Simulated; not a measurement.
A periodic model of molten indium oxide (In24O36): The frame is taken from the liquid, at a set temperature of 2400 K (mean kinetic temperature of the stretch 2128 K), run with the CHGNet potential and a short-range wall. O atoms were pushed apart under 1.9 Å during the dynamics, to hinder bonds among them. The volume is set by the preparation, not predicted. It is a model cell: composition and starting density were chosen by hand, and all elements were melted together. Levels lie close to the Fermi energy in this frame, and no moments were tried. The stretch lasted under a few ps.

```
CELL_PARAMETERS angstrom
      9.58622     0.00000     0.00000
      0.00000     9.58622     0.00000
      0.00000     0.00000     9.58622
ATOMIC_POSITIONS crystal
  In 0.10903 0.10072 0.39797
  In 0.07563 0.29134 0.99700
  In 0.63594 0.61145 0.80071
  In 0.62414 0.97531 0.89843
  In 0.40554 0.53350 0.43744
  In 0.40982 0.40640 0.77959
  In 0.41546 0.26088 0.15792
  In 0.58472 0.59031 0.14547
  In 0.17583 0.61474 0.13377
  In 0.10167 0.39528 0.57451
  In 0.48564 0.13355 0.49843
  In 0.95319 0.98418 0.73039
  In 0.38158 0.76060 0.71354
  In 0.70897 0.79276 0.54307
  In 0.80713 0.30193 0.62668
  In 0.87043 0.86138 0.21845
  In 0.88003 0.46808 0.28956
  In 0.96859 0.58627 0.87778
  In 0.29481 0.09749 0.78816
  In 0.44052 0.88803 0.26361
  In 0.76394 0.17136 0.27809
  In 0.06590 0.71927 0.55983
  In 0.17592 0.93911 0.03219
  In 0.69690 0.28390 0.97266
  O  0.03482 0.97049 0.21538
  O  0.23462 0.30689 0.81738
  O  0.21969 0.80979 0.20804
  O  0.63745 0.36345 0.77894
  O  0.16797 0.50714 0.96219
  O  0.21751 0.29000 0.17293
  O  0.94610 0.27135 0.37601
  O  0.68360 0.94705 0.34418
  O  0.90285 0.81152 0.46692
  O  0.86727 0.29950 0.10895
  O  0.40083 0.53816 0.22152
  O  0.82729 0.66015 0.71690
  O  0.11031 0.09960 0.92307
  O  0.11973 0.86900 0.71040
  O  0.81016 0.11172 0.81185
  O  0.49487 0.55925 0.64389
  O  0.60107 0.85975 0.72357
  O  0.47220 0.20197 0.96724
  O  0.37249 0.96185 0.64008
  O  0.07451 0.62743 0.34378
  O  0.98737 0.77625 0.02049
  O  0.44271 0.62771 0.88503
  O  0.36716 0.92738 0.92602
  O  0.72460 0.64951 0.28022
  O  0.86694 0.50439 0.54101
  O  0.65553 0.10376 0.09993
  O  0.20770 0.58251 0.61884
  O  0.49065 0.74793 0.39751
  O  0.69554 0.23220 0.46220
  O  0.36801 0.07909 0.33497
  O  0.35903 0.30726 0.56179
  O  0.11296 0.13351 0.59963
  O  0.75156 0.54884 0.97524
  O  0.74230 0.88518 0.03802
  O  0.62639 0.35123 0.17276
  O  0.99933 0.39400 0.77657
```

Calculation: PBE, scalar-relativistic without spin-orbit coupling (plane waves to 420 eV, PAW). Sampling: the zone centre alone; Fermi-Dirac width 0.1 eV; no spin polarisation. One k-point is coarse where levels lie close to the Fermi energy, as here: forces can move by some tenths of an eV/Å on a denser mesh.

**Question.** What static pressure (without the ions' kinetic part) does the frame have on this sampling and cutoff?

**Answer.** 2.33 GPa

**Question.** Predict the force on each atom.

**Answer.** 
```
atom     Fx     Fy     Fz
----  -----  -----  -----
In1    0.07  -0.34  -3.36
In2    0.27   1.50   0.28
In3    2.56  -0.39   0.87
In4   -1.29   1.49   0.45
In5    0.04   0.43   1.17
In6    0.42   0.29   0.03
In7    1.20   0.38   1.11
In8    1.33  -0.75  -2.42
In9    0.53   0.76   2.77
In10   0.07  -1.31   0.97
In11   0.70   0.18   1.67
In12   0.59   1.25   0.73
In13  -0.53   0.41   0.92
In14  -0.94  -0.02  -1.98
In15  -0.04   1.34   1.81
In16  -3.38  -3.33   0.29
In17   0.10   1.90   0.94
In18  -1.00   1.19   0.77
In19  -0.49   0.36  -0.03
In20  -0.47   0.66  -1.19
In21   0.45  -1.28  -1.63
In22  -1.50   0.13  -1.67
In23  -1.08  -2.54   1.97
In24   0.32   0.94  -0.69
O25    2.00   4.27   1.73
O26    0.57  -1.05  -0.30
O27    3.19   0.77  -0.43
O28    0.24  -0.15  -0.57
O29   -1.38   0.00  -0.26
O30   -2.44  -0.12   0.56
O31    1.28  -0.28   0.83
O32   -0.19   0.72   0.19
O33    0.27   1.70  -0.19
O34    2.64   0.60  -0.34
O35   -2.20  -1.02   0.14
O36    0.72   1.43  -0.30
O37   -0.94  -1.14  -1.47
O38    0.52  -1.45   0.26
O39   -1.09   0.35  -0.83
O40   -0.42   0.89  -2.83
O41    0.49  -1.46  -0.64
O42    0.04   0.00  -2.81
O43    0.40   1.81  -1.84
O44   -0.39  -2.17  -1.17
O45    1.09  -1.04  -0.47
O46   -0.85  -0.30   1.53
O47    0.67  -0.14  -0.25
O48    2.99  -0.21   0.97
O49    0.98  -1.53  -1.23
O50   -0.19  -1.53  -0.25
O51    1.73  -0.49  -0.06
O52    0.36  -2.23   3.06
O53   -3.01  -0.45   1.93
O54   -0.87   0.49  -1.44
O55    0.32   0.92  -1.02
O56   -1.03   0.81   0.99
O57   -0.29  -0.20   0.72
O58    0.49  -1.00   1.04
O59   -1.85   0.91   1.42
O60   -1.76  -0.95  -0.44
```
(forces in eV/Å)
